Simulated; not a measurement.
# Response to strain in PbS

Base system: PbS in the rock salt structure (space group Fm-3m, No. 225; a = 6.0089 Å). Axes: x, y, z lie along the cube axes.

Strains are applied to the cell and any free atomic positions relax.

Computed with PBE, spin-orbit coupling left out.

For the base:

The band gap comes out as 0.49 eV.

### Question
The aim is a band gap between 0.27 eV and 0.33 eV. Which of these changes reaches it?
A) tensor shear ε_xy = +1.14 %
B) tensor shear ε_xy = +2.00 %
C) tensor shear ε_xy = +0.29 %
D) tensor shear ε_xy = +0.57 %

### Answer
B, tensor shear ε_xy = +2.00 %. It gives 0.31 eV; tensor shear ε_xy = +1.14 % gives 0.39 eV; tensor shear ε_xy = +0.29 % gives 0.47 eV; tensor shear ε_xy = +0.57 % gives 0.44 eV. Changes not listed may reach it too

With Pb present, leaving out spin-orbit coupling can change the band edges. Stability against distortions was not tested.
